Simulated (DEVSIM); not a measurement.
Device: TaN/Ta2O5/n-Ge capacitor, at 300 K.

```tsv
layer (left to right)	material	thickness (nm)	Nd (cm⁻³)
1	Ta2O5	4.40	-
2	Ge	8200	5.2e15
```

Metal gate on the left, work function 4.4 eV. Fixed charge at the semiconductor interface -1e11 cm⁻² (in units of +e); no interface traps.

Constants are typed, rounded textbook-type inputs, not results; the design itself was drawn at random and stands for no fabricated device. Values at 300 K.

| parameter | Ta2O5 | Ge |
|---|---|---|
| gap (eV) | 4.4 | 0.664 |
| affinity (eV) | 3.3 | 4 |
| permittivity | 24 | 16 |
| Nc (cm⁻³) | - | 1.04e19 |
| Nv (cm⁻³) | - | 6e18 |

Model (solved in DEVSIM): 1D Poisson equation in equilibrium, Boltzmann statistics, complete ionisation; no quantum confinement or tunnelling. Metal contacts follow the ideal Schottky-Mott rule: no Fermi-level pinning, no interface dipoles.

The Ta2O5 thickness was swept, all else fixed.

```json
[
 {"Ta2O5 thickness (μm)": "0.0018", "capacitance of the dielectric stack (μF/cm²)": "11.8"},
 {"Ta2O5 thickness (μm)": "0.0024", "capacitance of the dielectric stack (μF/cm²)": "8.85"},
 {"Ta2O5 thickness (μm)": "0.0031", "capacitance of the dielectric stack (μF/cm²)": "6.85"},
 {"Ta2O5 thickness (μm)": "0.0037", "capacitance of the dielectric stack (μF/cm²)": "5.74"},
 {"Ta2O5 thickness (μm)": "0.0044", "capacitance of the dielectric stack (μF/cm²)": "4.83"},
 {"Ta2O5 thickness (μm)": "0.0053", "capacitance of the dielectric stack (μF/cm²)": "4.01"}
]
```

From the first row to the last the capacitance of the dielectric stack goes from 11.8 to 4.01.
